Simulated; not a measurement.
Take HgTe in the zinc blende structure (space group F-43m, No. 216; a = 6.5728 Å) as the base.

Computed with r2SCAN (PAW, no spin-orbit coupling).

Base values:

| Item | Value |
|---|---|
| Band gap | zero |
| Shortest interatomic distance | 2.846 Å |

Modification: a hydrostatic pressure of 22.5 GPa.

### Question
What happens to the band gap and shortest interatomic distance?

### Answer
The band gap changes from zero to 0.23 eV; the shortest interatomic distance decreases by 0.2516 Å (2.846 Å → 2.595 Å).

With Hg and Te present, leaving out spin-orbit coupling can change the band edges. Load acts through the strain it causes; cell and atoms are relaxed under it. No phonon test of stability was made. Real HgTe leaves the zinc blende structure for denser phases at a far lower pressure than this; those were not computed, so the compressed cell is hypothetical. The final runs are not spin-polarised. The zero gap of the unloaded crystal is a property of the material: HgTe is a semimetal with inverted bands. Spin-orbit coupling, left out here, raises the valence-band top by an amount comparable to the gap found under pressure, so it could close that gap; whether a gap opens at this pressure also depends on the functional.
